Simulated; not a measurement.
Cell of (SrO)7/(LiCl)7 rock salt (110) superlattice on SrO, relaxed at this level with a, b, angles of the cell held:

```xyz
28
Lattice="3.6736 0.0000 0.0000 0.0000 5.1952 0.0000 0.0000 0.0000 25.9173" Properties=species:S:1:pos:R:3 pbc="T T T"
Sr     0.0000     0.0000     0.1744
O      0.0000     2.5976     0.1312
Sr     1.8368     2.5976     1.8847
O      1.8368     0.0000     1.8997
Sr     0.0000     0.0000     3.7770
O      0.0000     2.5976     3.7741
Sr     1.8368     2.5976     5.5995
O      1.8368     0.0000     5.5995
Sr     0.0000     0.0000     7.4219
O      0.0000     2.5976     7.4248
Sr     1.8368     2.5976     9.3142
O      1.8368     0.0000     9.2992
Sr     0.0000     0.0000    11.0246
O      0.0000     2.5976    11.0678
Li     1.8368     2.5976    12.5971
Cl     1.8368     0.0000    13.2310
Li     0.0000     0.0000    15.0889
Cl     0.0000     2.5976    14.8846
Li     1.8368     2.5976    16.6624
Cl     1.8368     0.0000    16.7633
Li     0.0000     0.0000    18.5581
Cl     0.0000     2.5976    18.5581
Li     1.8368     2.5976    20.4538
Cl     1.8368     0.0000    20.3530
Li     0.0000     0.0000    22.0274
Cl     0.0000     2.5976    22.2316
Li     1.8368     2.5976    24.5192
Cl     1.8368     0.0000    23.8853
```

Method: PBE (plane waves to 420 eV, PAW). Scalar-relativistic, without spin–orbit coupling. Its k-point mesh 7×5×1, Fermi–Dirac width 0.01 eV.

### Question
Give the plane-averaged electrostatic potential energy of an electron along the normal (the smooth PAW potential), about its mean over the cell.

### Answer
(z (Å), V (eV)): (0.000, -7.73); (0.432, -6.35); (0.864, 1.44); (1.296, -0.05); (1.728, -8.02); (2.160, -6.22); (2.592, 2.07); (3.024, 2.57); (3.456, -5.25); (3.888, -8.42); (4.320, -0.67); (4.752, 2.81); (5.183, -3.35); (5.615, -8.91); (6.047, -2.67); (6.623, 2.63); (7.055, -4.37); (7.487, -8.72); (7.919, -1.52); (8.351, 3.26); (8.783, -0.90); (9.215, -8.59); (9.647, -5.16); (10.079, 1.95); (10.511, -1.25); (10.943, -8.54); (11.375, -4.68); (11.807, 3.34); (12.239, 3.86); (12.671, 1.49); (13.103, 0.58); (13.535, 2.60); (13.967, 5.61); (14.398, 3.63); (14.830, 0.09); (15.262, 1.06); (15.694, 5.10); (16.126, 3.89); (16.558, -0.13); (16.990, 0.60); (17.422, 4.82); (17.854, 5.07); (18.286, 0.78); (18.718, 0.03); (19.150, 4.04); (19.726, 4.55); (20.158, 0.36); (20.590, 0.05); (21.022, 4.20); (21.454, 4.90); (21.886, 0.80); (22.318, 0.24); (22.750, 3.93); (23.182, 5.48); (23.614, 2.39); (24.045, 0.53); (24.477, 1.68); (24.909, 3.95); (25.341, 3.02); (25.773, -5.33)
